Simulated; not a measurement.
```
CdTe
1.0
    0.00000     3.00059     3.00059
    3.00059     0.00000     3.00059
    3.00059     3.00059     0.00000
Cd Te
1 1
Cartesian
  0.00000   0.00000   0.00000
  3.00059   3.00059   3.00059
```

The cell is rock-salt CdTe, a high-pressure phase, relaxed within its symmetry and studied here at zero pressure; at ambient conditions CdTe is zinc blende. The run noted for the phonons of one of its cells (cell 4) that some bands missed the eigensolver's tolerance.

Q: This cell was relaxed within its symmetry with DFT at the PBEsol level. Can a quasi-harmonic thermal-expansion study be run on it?

A: Not as set up; a weak instability or too coarse a mesh can cause this, and the two were not told apart (phonon / k mesh 3×3×3 / 9×9×9, smearing 0.15 eV). The program stopped with this message:

```
vibrations stand at or below zero in cell 4 (0.593 modes a cell, the lowest at -26.3 cm⁻¹): the crystal is at no minimum there, or its k-points are too few: type the crystal that it becomes, another pressure, or a denser kpoints.mp_grid, in a new run
```

Keys are those of the program.
